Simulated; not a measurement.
Start of a relaxation of (Ga,In)2O3 alloy cell Ga5In3O12 (beta-gallia start), prepared with a machine-learned potential:

```
CELL_PARAMETERS angstrom
      0.00000    -3.21243     0.00000
     12.47707     0.00000    -3.00024
     -0.01120     0.00000     6.14069
ATOMIC_POSITIONS crystal
  In 0.00000 0.08407 0.79457
  Ga 0.50000 0.60293 0.80202
  Ga 0.00000 0.90548 0.20260
  In 0.50000 0.42042 0.20715
  Ga 0.00000 0.67257 0.30454
  Ga 0.50000 0.14770 0.31210
  In 0.00000 0.34334 0.67547
  Ga 0.50000 0.83445 0.70078
  O  0.00000 0.15826 0.12706
  O  0.50000 0.66785 0.11081
  O  0.00000 0.83585 0.89506
  O  0.50000 0.32518 0.89162
  O  0.00000 0.16321 0.53640
  O  0.50000 0.68122 0.57571
  O  0.00000 0.82494 0.42616
  O  0.50000 0.32028 0.42828
  O  0.00000 0.52107 0.28135
  O  0.50000 0.98751 0.24073
  O  0.00000 0.52062 0.76478
  O  0.50000 0.98305 0.72281
```

The numbers are results of PBE (plane waves to 420 eV, PAW), not measurements. Scalar-relativistic, without spin–orbit coupling. Its k-point mesh 7×2×4, Fermi–Dirac width 0.01 eV.

Held fixed: nothing of the cell; free forces relaxed under 0.03 eV/Å.

Q: What does it relax into, and how much energy is released?

A: The energy falls by 0.030 eV, and the end has space group Pm, which the start had and the run cannot lower.

```
CELL_PARAMETERS angstrom
      0.00000    -3.21880     0.00000
     12.37568     0.00000    -2.96718
      0.00970     0.00000     6.15958
ATOMIC_POSITIONS crystal
  In 0.00000 0.08519 0.79297
  Ga 0.50000 0.60316 0.80819
  Ga 0.00000 0.90628 0.20515
  In 0.50000 0.41996 0.19446
  Ga 0.00000 0.66969 0.31307
  Ga 0.50000 0.14974 0.30892
  In 0.00000 0.34358 0.66422
  Ga 0.50000 0.83581 0.70131
  O  0.00000 0.15970 0.12355
  O  0.50000 0.66481 0.11803
  O  0.00000 0.83632 0.89714
  O  0.50000 0.32516 0.88063
  O  0.00000 0.16378 0.53399
  O  0.50000 0.68166 0.58077
  O  0.00000 0.82396 0.42799
  O  0.50000 0.31974 0.41871
  O  0.00000 0.51702 0.29587
  O  0.50000 0.98845 0.24206
  O  0.00000 0.52054 0.77261
  O  0.50000 0.98546 0.72036
```
